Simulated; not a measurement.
Results of PBEsol (plane waves, PAW) for BaSi₂ (P4₃32, No. 212, 12 atoms in the cell; start mp-7275; a measured phase of this formula has another space group).

Run with plane-wave cutoff 520 eV, 6×6×6 k mesh, Fermi–Dirac smearing 0.01 eV, scalar-relativistic PAW data made under PBE.

Cell (relaxed at this level):

```cif
data_Ba4Si8
_chemical_formula_sum 'Ba4 Si8'
_space_group_name_H-M_alt 'P 1'
_space_group_IT_number 1
_cell_length_a 6.66302
_cell_length_b 6.66302
_cell_length_c 6.66302
_cell_angle_alpha 90.000
_cell_angle_beta 90.000
_cell_angle_gamma 90.000
loop_
_space_group_symop_operation_xyz
  'x, y, z'
loop_
_atom_site_label
_atom_site_type_symbol
_atom_site_fract_x
_atom_site_fract_y
_atom_site_fract_z
_atom_site_occupancy
Ba1 Ba 0.62500 0.37500 0.87500 1
Ba2 Ba 0.37500 0.87500 0.62500 1
Ba3 Ba 0.87500 0.62500 0.37500 1
Ba4 Ba 0.12500 0.12500 0.12500 1
Si1 Si 0.83090 0.83090 0.83090 1
Si2 Si 0.91910 0.08090 0.58090 1
Si3 Si 0.66910 0.16910 0.33090 1
Si4 Si 0.58090 0.91910 0.08090 1
Si5 Si 0.33090 0.66910 0.16910 1
Si6 Si 0.41910 0.41910 0.41910 1
Si7 Si 0.16910 0.33090 0.66910 1
Si8 Si 0.08090 0.58090 0.91910 1
```

### Question
Give the computed Γ–Γ gap.

### Answer

- Γ–Γ gap = 1.09 eV

Note: the relaxation could not lower the start's symmetry, so the cell can be a saddle point above a distorted one.

The Γ–Γ gap is not the band gap. The smallest gap on the 6×6×6 mesh is 0.12 eV, with the band edges at neighbouring points on the line Γ–X. The bands may cross between these points, so this mesh can't tell a small-gap semiconductor from a semimetal. Spin–orbit coupling is not included.

Static lattice: no zero-point or thermal effects.

A start named mp-… is a Materials Project structure, which need not be a measured phase.
